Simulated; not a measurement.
**What tensor shear ε_xy = +0.23 % does to NbZn3Ga3**

Start from NbZn3Ga3 (space group R-3m, No. 166; a = 5.388 Å, c = 13.757 Å (hexagonal axes); a cell from a computed database, its experimental status unchecked). Axes: x lies along a and z along c of the hexagonal cell.

It is then changed as follows: a pure shear with ε_xy = ε_yx = 0.0023; the atoms relax in the strained cell.

Method: PBEsol/PAW, no spin-orbit coupling. k-mesh 11×11×11 (Γ-centred); smearing 0.05 eV (Fermi–Dirac).

The shortest interatomic distance falls by 0.005 Å (2.694 Å → 2.689 Å) and the energy stays essentially unchanged. The band gap stays zero and the stress (xx, yy, zz, yz, xz, xy; compression positive) amounts to (0.0, 0.0, 0.0, 0.0, -0.1, -0.4) GPa (rough).

Final structure:

```xyz
7
Lattice="2.6975 1.5616 4.5858 -2.6904 1.5492 4.5858 -0.0072 -3.1107 4.5858" Properties=species:S:1:pos:R:3 pbc="T T T"
Nb     0.0000     0.0000     0.0000
Zn     1.3488     0.7808     2.2929
Zn    -1.3452     0.7746     2.2929
Zn    -0.0036    -1.5554     2.2929
Ga    -1.3488    -0.7808     4.5858
Ga     1.3452    -0.7746     4.5858
Ga     0.0036     1.5554     4.5858
```

Without a gap, meshes like the base's 11×11×11 leave anisotropic stresses uncertain by several tenths of a GPa, and small strain energies with them. Whether these cells are dynamically stable was not tested. All final runs are without spin polarisation.
